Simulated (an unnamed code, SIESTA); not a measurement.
A SIESTA input for a self-consistent single point of La (P1, 4 atoms in the cell) (DFT, GGA PBE, numerical atomic orbitals DZP, PseudoDojo PBE standard norm-conserving potentials (rewritten from UPF to PSML)):

```
# files in the folder: La.psml (PseudoDojo PBE standard)
SystemName  La
SystemLabel la

NumberOfAtoms                4
NumberOfSpecies              1
%block ChemicalSpeciesLabel
  1 57 La
%endblock ChemicalSpeciesLabel
LatticeConstant              1.0 Ang
%block LatticeVectors
     1.885000000   -3.264916000    0.000000000
     1.885000000    3.264916000    0.000000000
     0.000000000    0.000000000   12.160000000
%endblock LatticeVectors
AtomicCoordinatesFormat      ScaledCartesian
%block AtomicCoordinatesAndAtomicSpecies
    -0.031238220    0.027712607    6.125697280  1
    -0.031946980   -0.030154764   -0.016257920  1
     1.906036600    1.089195567    3.047514880  1
     1.927150485   -1.086756675    9.083045760  1
%endblock AtomicCoordinatesAndAtomicSpecies

XC.functional                GGA
XC.authors                   PBE
PAO.BasisSize                DZP
PAO.EnergyShift              0.005 Ry
MeshCutoff                   300 Ry
%block kgrid.MonkhorstPack
    7   0   0  0.0
    0   7   0  0.0
    0   0   2  0.0
%endblock kgrid.MonkhorstPack
OccupationFunction           FD
ElectronicTemperature        0.1 eV

MaxSCFIterations             150
SCF.Mixer.Method             Pulay
SCF.Mixer.Weight             0.2
SCF.Mixer.History            6
SCF.DM.Tolerance             1.0E-04
Diag.ParallelOverK           true
WriteForces                  true
```

Task: Translate this input to the unnamed code.

Result: One input that does it (others would too):

Unnamed-code input:
```yaml
# La
crystal:
  lattice:
    - [1.885000, -3.264916, 0.000000]
    - [1.885000, 3.264916, 0.000000]
    - [0.000000, 0.000000, 12.160000]
  atoms:
    - { symbol: La, position: [-0.012530, -0.004042, 0.503758] }
    - { symbol: La, position: [-0.003856, -0.013092, -0.001337] }
    - { symbol: La, position: [0.338777, 0.672383, 0.250618] }
    - { symbol: La, position: [0.677610, 0.344751, 0.746961] }
kpoints:
  mp_grid: { grid: [7, 7, 2] }
hamiltonian:
  xc: pbe
  pseudopotentials: { kind: paw }
scf:
  occupations: { method: fermi_dirac, width: 0.0073 Ry }
output:
  forces: true
  eigenvalues: true
  stress: true
```

Basis settings and potentials, where a program has them, do not carry over. This input uses DFT, PBE, plane waves, default PAW files. The width in Ry is rounded to four decimals.

The starting cell has typed, rounded lattice constants, without a prior relaxation at this level. For this run, on top of that: atoms moved at random.
